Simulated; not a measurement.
# How far PBE and PBEsol part for PbF2, isotropic strain +1.57 %

Consider PbF₂ in the fluorite structure (space group Fm-3m, No. 225; a = 6.001 Å).

(Cell as relaxed with PBE.)

Levels (PAW): PBE (420 eV, no spin-orbit coupling); PBEsol (420 eV, spin-orbit coupling left out).

Each level relaxes its own structure.

| base | PBE | PBEsol |
|---|---|---|
| volume per atom | 18.01 Å³ | 17.10 Å³ |
| lattice parameter a | 11.340 bohr | 11.147 bohr |
| band gap | 4.42 eV | 4.31 eV |

Perturbation: an isotropic linear strain of +1.57 %, atoms relaxed at fixed cell.

| quantity | PBE | PBEsol |
|---|---|---|
| valley order (the lowest conduction-band minima on the path, energy above the VBM, named in the base's zone) | X along ⟨100⟩ 4.39 eV; L along ⟨111⟩ 5.00 eV; a point along ⟨110⟩, about 0.6 Å⁻¹ from Γ 5.35 eV | X along ⟨100⟩ 4.31 eV; L along ⟨111⟩ 4.95 eV; a point along ⟨110⟩, about 0.6 Å⁻¹ from Γ 5.31 eV |
| smallest direct gap | 4.55 eV | 4.46 eV |
| energy relative to the base (free energy F) | +7.8 meV/atom | +8.5 meV/atom |
| shift of the gap caused by the change | -0.03 eV | +0.01 eV |

Both order the valleys alike; PBE's smallest direct gap lies 0.09 eV above PBEsol's; PBE's energy relative to the base lies 0.7 meV/atom below PBEsol's; PBE's shift of the gap caused by the change lies 0.04 eV below PBEsol's. Neither level is exact; PBEsol is the comparison here, not a measurement.

Spin-orbit coupling, missing from the scalar runs, can matter with Pb. Whether these cells are dynamically stable was not tested.
